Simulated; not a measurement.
Results of G0W0@PBEsol+SOC (plane waves, hard PAW, contour deformation, complete-basis limit, spin–orbit shift from PBEsol) for 1T (CdI2-type) MgCl2.

Settings: largest k mesh 9×9×4 (not extrapolated in the mesh).

Cell (measured lattice):

```yaml
crystal:
  lattice:
    - [3.64100, 0.00000, 0.00000]
    - [-1.82050, 3.15320, 0.00000]
    - [0.00000, 0.00000, 5.92700]
  atoms:
    - { symbol: Cl, position: [0.33333, 0.66667, 0.23000] }
    - { symbol: Cl, position: [0.66667, 0.33333, 0.77000] }
    - { symbol: Mg, position: [0.00000, 0.00000, 0.00000] }
```

### Question
Predict the band gap.

### Answer

- band gap: 8.21 eV

Note: spin–orbit coupling enters as the shift of the gap found with a semilocal functional; cell and atoms aren't relaxed at this level.

The computed numbers hold no vibrational or temperature effects.

Cost on a shared machine: about 110 core-minutes (a rough figure).
